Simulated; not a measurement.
A periodic cell of SnO2 (rutile) whose third vector is tilted, so that it holds one planar fault; atoms relaxed along the normal.

```
CELL_PARAMETERS angstrom
      3.23818     0.00000     0.00000
      0.00000     6.82716     0.00000
      1.61909     0.00000    13.65432
ATOMIC_POSITIONS crystal
  Sn 0.56716 0.00000 0.86568
  Sn 0.43486 0.00000 0.13029
  O  0.98201 0.00000 0.03597
  O  0.88635 0.00000 0.22731
  O  0.43182 0.69342 0.13636
  O  0.43182 0.30658 0.13636
  Sn 0.93284 0.50000 0.13432
  Sn 0.06514 0.50000 0.86971
  O  0.85830 0.50000 0.28339
  O  0.51799 0.50000 0.96403
  O  0.06818 0.19342 0.86364
  O  0.06818 0.80658 0.86364
  Sn 0.81160 0.00000 0.37680
  Sn 0.18939 0.00000 0.62123
  O  0.73638 0.00000 0.52724
  O  0.64170 0.00000 0.71661
  O  0.18902 0.69342 0.62195
  O  0.18902 0.30658 0.62195
  Sn 0.68840 0.50000 0.62320
  Sn 0.31061 0.50000 0.37877
  O  0.61365 0.50000 0.77269
  O  0.76362 0.50000 0.47276
  O  0.31098 0.19342 0.37805
  O  0.31098 0.80658 0.37805
```

k-points: Γ-centred 8×4×2 mesh; occupations: Fermi-Dirac, 0.050 eV; spin polarisation not allowed. Spin-orbit coupling is left out.

Problem. By how much is the crystal slipped, and what fault energy does the program with PBE give against the unslipped cell?

Solution. On the {110} plane the upper crystal moved by 6/12 of <001>, a shift of (1.62, 0.00) Å; the fault energy is 2030 mJ/m² at the held height of the stack.
